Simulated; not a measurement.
Starting geometry of a relaxation of a model of amorphous Si34N36, as a machine-learned potential (CHGNet) and a short ab initio anneal left it, thermal displacements included (the thermostat lags, so the frame can be far hotter than the set 300 K). It is a model cell: composition and starting density were chosen by hand, and all elements were melted together. Formal charges leave 28 electrons over.

```
CELL_PARAMETERS angstrom
      9.33870     0.00000     0.00000
      0.00000     9.33870     0.00000
      0.00000     0.00000     9.33870
ATOMIC_POSITIONS crystal
  Si 0.81381 0.34615 0.46239
  Si 0.42567 0.77090 0.24381
  Si 0.41261 0.87348 0.62875
  Si 0.61028 0.67933 0.42014
  Si 0.11104 0.23659 0.39389
  Si 0.04875 0.01258 0.08490
  Si 0.26373 0.24009 0.91192
  Si 0.99879 0.06479 0.57942
  Si 0.53237 0.06861 0.86270
  Si 0.32640 0.10785 0.62773
  Si 0.56612 0.34785 0.55028
  Si 0.89333 0.63659 0.29714
  Si 0.80675 0.04771 0.34586
  Si 0.10056 0.62906 0.13037
  Si 0.29269 0.78506 0.04133
  Si 0.16091 0.49882 0.85967
  Si 0.99776 0.79524 0.82082
  Si 0.16665 0.97189 0.32505
  Si 0.83854 0.04876 0.91307
  Si 0.46306 0.10642 0.35086
  Si 0.86958 0.58409 0.63297
  Si 0.65489 0.77716 0.85998
  Si 0.46589 0.50821 0.84841
  Si 0.76214 0.82374 0.13524
  Si 0.37351 0.55403 0.35661
  Si 0.23600 0.58722 0.56384
  Si 0.99537 0.31950 0.01005
  Si 0.74076 0.88386 0.52173
  Si 0.73985 0.50856 0.05822
  Si 0.32246 0.40173 0.15927
  Si 0.56673 0.24713 0.15977
  Si 0.74624 0.35779 0.78663
  Si 0.09128 0.81080 0.60965
  Si 0.35255 0.02400 0.10468
  N  0.51691 0.89576 0.78948
  N  0.44924 0.19358 0.52482
  N  0.85423 0.45811 0.33018
  N  0.30810 0.52409 0.73674
  N  0.89103 0.91863 0.23569
  N  0.10780 0.32783 0.84856
  N  0.00072 0.95213 0.91615
  N  0.12388 0.44062 0.11566
  N  0.62076 0.77278 0.25567
  N  0.57179 0.38741 0.72940
  N  0.68955 0.14815 0.82599
  N  0.38814 0.95488 0.31222
  N  0.91082 0.18733 0.44752
  N  0.61157 0.41838 0.14093
  N  0.26594 0.75569 0.62630
  N  0.05354 0.62373 0.58806
  N  0.64424 0.13605 0.29464
  N  0.38973 0.24853 0.23997
  N  0.14783 0.17338 0.57939
  N  0.72305 0.90328 0.97906
  N  0.34308 0.39511 0.96180
  N  0.56006 0.79761 0.54583
  N  0.17826 0.88283 0.16391
  N  0.52193 0.51120 0.44592
  N  0.59168 0.62571 0.91501
  N  0.82103 0.73573 0.73955
  N  0.93754 0.15329 0.06336
  N  0.05462 0.64300 0.93260
  N  0.21035 0.10384 0.01589
  N  0.85431 0.40357 0.64926
  N  0.37722 0.16937 0.78652
  N  0.79033 0.69050 0.47571
  N  0.82851 0.41650 0.93224
  N  0.04860 0.91414 0.46745
  N  0.50462 0.11692 0.03010
  N  0.82758 0.65424 0.11912
```

Level of theory: PBE, scalar-relativistic without spin-orbit coupling (plane waves to 420 eV, PAW). Sampling: the zone centre alone; Fermi-Dirac width 0.02 eV; no spin polarisation. The cell may change its volume, not its shape.

Bonds are counted up to Si-Si 2.60 Å, Si-N 2.28 Å, N-N 1.70 Å. Two cations that share two anions don't count as bonded, nor two that share one unless they lie closer than Si-Si 2.38 Å.

Question: What does the relaxation do?

Answer: The energy falls by 183 meV/atom in 27 steps, and the largest force component goes from 6.12 to 0.010 eV/Å. The run converged. The volume changes by +3.1 %, to 839.3 Å³ (the energy change holds a step of up to some meV/atom where a fresh plane-wave basis is taken at the new cell). Stress components of up to 5.6 GPa stay. Mean coordination at one set of cut-offs (metal atoms count anions alone where O, N, F or Cl are present): Si 3.91 to 4.00, N 3.08 to 3.06. A later run seeded with moments lost them.

Question: How do the atoms move (Å, apart from the cell's own change and a common shift)?

Answer: 
```json
[
 {"atom": "Si30", "dx": "-0.82", "dy": "-0.40", "dz": "0.73"},
 {"atom": "N57", "dx": "-0.53", "dy": "0.23", "dz": "0.04"},
 {"atom": "N37", "dx": "0.47", "dy": "-0.24", "dz": "0.21"},
 {"atom": "Si15", "dx": "-0.25", "dy": "0.18", "dz": "0.42"},
 {"atom": "N39", "dx": "-0.48", "dy": "0.08", "dz": "0.08"},
 {"atom": "Si28", "dx": "0.27", "dy": "-0.28", "dz": "0.29"},
 {"atom": "N49", "dx": "0.29", "dy": "0.24", "dz": "-0.29"},
 {"atom": "Si6", "dx": "0.15", "dy": "0.17", "dz": "-0.38"},
 {"atom": "Si12", "dx": "0.10", "dy": "-0.37", "dz": "-0.08"},
 {"atom": "Si2", "dx": "-0.20", "dy": "0.14", "dz": "0.30"},
 {"atom": "N36", "dx": "-0.04", "dy": "0.37", "dz": "-0.10"},
 {"atom": "N46", "dx": "-0.31", "dy": "0.17", "dz": "0.15"},
 {"atom": "Si21", "dx": "0.25", "dy": "0.03", "dz": "-0.27"},
 {"atom": "Si29", "dx": "-0.29", "dy": "0.06", "dz": "-0.21"},
 {"atom": "N43", "dx": "-0.34", "dy": "-0.10", "dz": "0.00"},
 {"atom": "N70", "dx": "-0.24", "dy": "-0.13", "dz": "0.18"},
 {"atom": "Si24", "dx": "-0.25", "dy": "-0.07", "dz": "0.19"},
 {"atom": "N66", "dx": "0.18", "dy": "-0.12", "dz": "-0.22"},
 {"atom": "Si16", "dx": "0.31", "dy": "-0.01", "dz": "0.03"},
 {"atom": "Si3", "dx": "0.27", "dy": "0.14", "dz": "-0.06"},
 {"atom": "Si34", "dx": "0.05", "dy": "0.28", "dz": "0.04"},
 {"atom": "Si13", "dx": "-0.24", "dy": "-0.05", "dz": "0.14"},
 {"atom": "Si20", "dx": "-0.06", "dy": "0.23", "dz": "0.14"},
 {"atom": "N45", "dx": "0.28", "dy": "0.03", "dz": "-0.01"},
 {"atom": "N52", "dx": "-0.06", "dy": "-0.20", "dz": "-0.17"},
 {"atom": "Si26", "dx": "0.22", "dy": "0.11", "dz": "0.12"},
 {"atom": "N42", "dx": "-0.22", "dy": "-0.14", "dz": "0.01"},
 {"atom": "N63", "dx": "0.05", "dy": "0.25", "dz": "0.08"},
 {"atom": "Si14", "dx": "-0.07", "dy": "-0.12", "dz": "-0.21"},
 {"atom": "Si5", "dx": "-0.13", "dy": "-0.21", "dz": "-0.05"},
 {"atom": "Si19", "dx": "-0.11", "dy": "-0.07", "dz": "0.21"},
 {"atom": "N56", "dx": "0.25", "dy": "0.02", "dz": "0.00"},
 {"atom": "Si33", "dx": "0.24", "dy": "-0.01", "dz": "0.01"},
 {"atom": "Si10", "dx": "0.06", "dy": "0.21", "dz": "-0.10"},
 {"atom": "N48", "dx": "0.05", "dy": "-0.19", "dz": "-0.14"},
 {"atom": "N62", "dx": "0.13", "dy": "-0.09", "dz": "-0.18"},
 {"atom": "N41", "dx": "-0.18", "dy": "-0.13", "dz": "-0.04"},
 {"atom": "Si27", "dx": "-0.09", "dy": "0.11", "dz": "-0.18"},
 {"atom": "N61", "dx": "-0.07", "dy": "0.06", "dz": "-0.19"},
 {"atom": "Si23", "dx": "0.05", "dy": "-0.16", "dz": "-0.13"},
 {"atom": "N55", "dx": "0.05", "dy": "0.19", "dz": "-0.05"},
 {"atom": "N47", "dx": "-0.04", "dy": "-0.19", "dz": "-0.04"},
 {"atom": "N50", "dx": "0.19", "dy": "0.02", "dz": "-0.06"},
 {"atom": "N35", "dx": "0.16", "dy": "0.10", "dz": "-0.04"},
 {"atom": "N53", "dx": "0.11", "dy": "0.03", "dz": "-0.14"},
 {"atom": "Si32", "dx": "0.08", "dy": "-0.17", "dz": "-0.01"},
 {"atom": "Si18", "dx": "-0.14", "dy": "0.09", "dz": "0.07"},
 {"atom": "N68", "dx": "0.12", "dy": "0.04", "dz": "0.12"},
 {"atom": "N51", "dx": "-0.15", "dy": "-0.01", "dz": "0.09"},
 {"atom": "Si11", "dx": "0.09", "dy": "0.12", "dz": "-0.08"},
 {"atom": "Si9", "dx": "0.08", "dy": "0.12", "dz": "-0.10"},
 {"atom": "Si25", "dx": "-0.12", "dy": "-0.09", "dz": "0.09"},
 {"atom": "Si7", "dx": "0.06", "dy": "0.13", "dz": "-0.09"},
 {"atom": "N54", "dx": "-0.03", "dy": "-0.16", "dz": "0.05"},
 {"atom": "N38", "dx": "0.11", "dy": "0.12", "dz": "-0.03"},
 {"atom": "N69", "dx": "0.12", "dy": "-0.11", "dz": "0.01"},
 {"atom": "Si1", "dx": "0.05", "dy": "-0.09", "dz": "0.12"},
 {"atom": "N44", "dx": "0.13", "dy": "0.07", "dz": "-0.02"},
 {"atom": "Si8", "dx": "-0.01", "dy": "0.00", "dz": "0.15"},
 {"atom": "N60", "dx": "0.04", "dy": "0.05", "dz": "-0.12"},
 {"atom": "N58", "dx": "0.11", "dy": "0.01", "dz": "-0.06"},
 {"atom": "Si17", "dx": "0.03", "dy": "-0.11", "dz": "0.00"},
 {"atom": "Si4", "dx": "0.08", "dy": "-0.06", "dz": "-0.04"},
 {"atom": "Si31", "dx": "-0.01", "dy": "-0.08", "dz": "-0.07"},
 {"atom": "N59", "dx": "0.02", "dy": "-0.09", "dz": "-0.02"},
 {"atom": "N64", "dx": "0.06", "dy": "0.06", "dz": "-0.05"},
 {"atom": "Si22", "dx": "0.00", "dy": "0.02", "dz": "-0.09"},
 {"atom": "N65", "dx": "0.05", "dy": "-0.07", "dz": "0.02"},
 {"atom": "N67", "dx": "0.04", "dy": "0.02", "dz": "0.00"},
 {"atom": "N40", "dx": "0.01", "dy": "0.04", "dz": "0.00"}
]
```
